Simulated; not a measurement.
Sn, point defects

The parent structure is a 16-atom supercell of Sn in the diamond structure (space group Fd-3m, No. 227; a = 6.655 Å) at its relaxed geometry.

One neutral defect a cell, atoms relaxed at fixed cell.

Computed with Kohn–Sham DFT with the PBE functional, run with PAW and 420 eV plane waves, scalar-relativistic without spin-orbit coupling.

```tsv
case	pressure	largest displacement of a host atom from its site in the perfect cell
perfect supercell	0.0 GPa	–
Sn interstitial (started 2.72 Å from the nearest host atom), symmetric start	2.9 GPa	0.08 Å
H interstitial (started 2.72 Å from the nearest host atom)	0.0 GPa	?
Sn interstitial (started 2.88 Å from the nearest host atom)	2.8 GPa	0.08 Å
```

Q: What belongs in the blanks?

A: 
- H interstitial (started 2.72 Å from the nearest host atom), largest displacement of a host atom from its site in the perfect cell: 0.97 Å

In so small a cell the defect repeats every 9.4 Å: this is an ordered array of defects, not a dilute defect. The other two defects started slightly shaken; the Sn interstitial with a symmetric start relaxed to the same energy as the shaken one, so both describe the same state. The final runs are not spin-polarised.
